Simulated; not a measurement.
**WS2, alloy series**

The reference is WS$_{2}$ in the 2H-MoS2 type structure (space group P6_3/mmc, No. 194; layered, stacked along the Cartesian z axis).

```xyz
6
Lattice="3.1541 0.0000 0.0000 -1.5770 2.7315 0.0000 0.0000 0.0000 12.1373" Properties=species:S:1:pos:R:3 pbc="T T T"
W      0.0000     1.8210     3.0343
W      1.5770     0.9105     9.1030
S      0.0000     1.8210     7.5283
S      1.5770     0.9105     1.4596
S      1.5770     0.9105     4.6091
S      0.0000     1.8210    10.6777
```

The other end (x = 1) is ReS2 (space group P6_3/mmc, No. 194; a hypothetical phase, not in the database extracts checked; layered, stacked along the Cartesian z axis): 16.69 Å³/atom, gap zero; this end may not be an ambient phase.

Re replaces a fraction x of W; each row is one arrangement (x, atoms in the cell, starting space group or random), fully relaxed.

Computed with PBE-D3(BJ), scalar-relativistic without spin-orbit coupling.

Notes on the quantities. mixing energy: to 0.01 eV only: unlike meshes or grids; against an end that may be hypothetical; deviation of the volume from the linear: Vegard-type) interpolation.

| case | mixing energy | deviation of the volume from the linear | shortest interatomic distance |
|---|---|---|---|
| base | – | – | 2.407 Å |
| x(Re) = 0.25, 12 atoms, Pmm2 | 0.00 eV/atom | +0.4 % | (withheld) |
| x(Re) = 0.25, 12 atoms, P-6m2 | 0.00 eV/atom | +0.4 % | 2.394 Å |
| x(Re) = 0.5, 12 atoms, Pmma | -0.01 eV/atom | +0.4 % | (withheld) |
| x(Re) = 0.5, 12 atoms, P-3m1 | 0.00 eV/atom | +0.5 % | 2.379 Å |
| x(Re) = 0.5, 6 atoms, P-6m2 | +0.01 eV/atom | +0.7 % | 2.394 Å |
| x(Re) = 0.75, 12 atoms, P-6m2 | 0.00 eV/atom | +0.4 % | 2.382 Å |

Question: What belongs in the blanks?

Answer: 
- x(Re) = 0.25, 12 atoms, Pmm2, shortest interatomic distance: 2.373 Å
- x(Re) = 0.5, 12 atoms, Pmma, shortest interatomic distance: 2.375 Å

Each cell is one ordered arrangement of few atoms, which overstates ordering effects compared with a random alloy. Spin-orbit coupling, missing from the scalar runs, can matter with W. No phonon test of stability was made. The final runs are not spin-polarised. An odd electron count without spin: ReW3S8, ReWS4 and Re3WS8. ReS2, ReWS4 and Re3WS8 have a high density of states at the Fermi level and may be magnetic at this level.
